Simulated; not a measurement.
## Bi2Te3: stacking variants

Take Bi2Te3 in the Bi2Te3 type structure (space group R-3m, No. 166) as the base.

```
Bi2Te3
1.0
    2.19356     1.26645    10.09527
   -2.19356     1.26645    10.09527
    0.00000    -2.53291    10.09527
Bi Te
2 3
Cartesian
  0.00000   0.00000  12.11874
  0.00000   0.00000  18.16707
  0.00000   0.00000   0.00000
  0.00000   0.00000   6.34022
  0.00000   0.00000  23.94560
```

Each stacking is fully relaxed; a/√3 is a third of the long diagonal of a hexagonal layer's cell, and shifts in brackets are in units of the in-plane vectors.

Levels (PAW): PBE-D3(BJ) (420 eV, no spin-orbit coupling); r2SCAN+rVV10 (500 eV, scalar-relativistic without spin-orbit coupling).

The base cell above is that of PBE-D3(BJ); each level relaxes its own structures. Its gap is 0.26 eV with PBE-D3(BJ) and 0.68 eV with r2SCAN+rVV10. The cases below are hypothetical stackings. The R-3m one among them isn't the base: its layers are shifted the other way, so that Te sits directly above Te across the gap between layers.

```json
[
 {"case": "one layer a cell, next layer not shifted, start P-3m1", "band gap, PBE-D3(BJ)": "0.49 eV", "band gap, r2SCAN+rVV10": "0.87 eV"},
 {"case": "one layer a cell, next layer shifted by a/√3 one way, start R-3m", "band gap, PBE-D3(BJ)": "0.68 eV", "band gap, r2SCAN+rVV10": "1.01 eV"},
 {"case": "two layers a cell, second shifted by a/√3 one way, start P-3m1", "band gap, PBE-D3(BJ)": "0.51 eV", "band gap, r2SCAN+rVV10": "0.84 eV"},
 {"case": "two layers a cell, second turned by 180° and not shifted, start P6_3/mmc", "band gap, PBE-D3(BJ)": "0.67 eV", "band gap, r2SCAN+rVV10": "1.00 eV"},
 {"case": "two layers a cell, second turned by 180° and shifted by a/√3 one way, start P6_3mc", "band gap, PBE-D3(BJ)": "0.40 eV", "band gap, r2SCAN+rVV10": "0.78 eV"}
]
```

PBE-D3(BJ) lies below r2SCAN+rVV10 in every row, by 0.32 eV to 0.38 eV. Near ties aside, they put the cases in the same order.

With Bi and Te present, leaving out spin-orbit coupling can change the band edges. Whether these cells are dynamically stable was not tested.
